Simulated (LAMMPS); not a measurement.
Impacts of Si atoms on a fresh (001) slab of Si (diamond structure) at 300 K, 0° from the normal (azimuth 0°), up to 40 at each energy; slab depth and time followed grow with the energy.

Computed with classical MD, pair style tersoff/zbl, file SiC.tersoff.zbl (LAMMPS).

| energy (eV) | mean depth of stopped ions (Å) |
|---|---|
| 20 | 0.831 |
| 50 | 1.97 |
| 100 | 2.52 |
| 200 | 3.02 |
| 300 | 6.51 |
| 750 | 26.0 |

Question: Fit a power law, ln y = a + b ln x, to these rows (x is the first column, y the second) and predict the run at x = 500.

Answer: Least squares gives a = -2.9228 and b = 0.8646. At x = 500 the fit predicts 11.6 Å. The run itself gave 12.8 ± 1.3 Å, so the fit is about 10 % low, which is within the run's statistical error. That agreement is largely chance: the rows don't follow one power law. The depth grows slowly up to 200 eV and steeply above, so the fit lies well above the row at 200 eV and well below the one at 750 eV.

Caution: depths under zero lie above the old surface, the extra atoms can include the ion, and sites are counted after a short relaxation.

Caution: no electronic stopping, which lengthens ranges.

Caution: the (001) face starts bulk-cut, without dimer rows.

Caution (750 eV): some ions came near the held bottom, so the tail is cut.
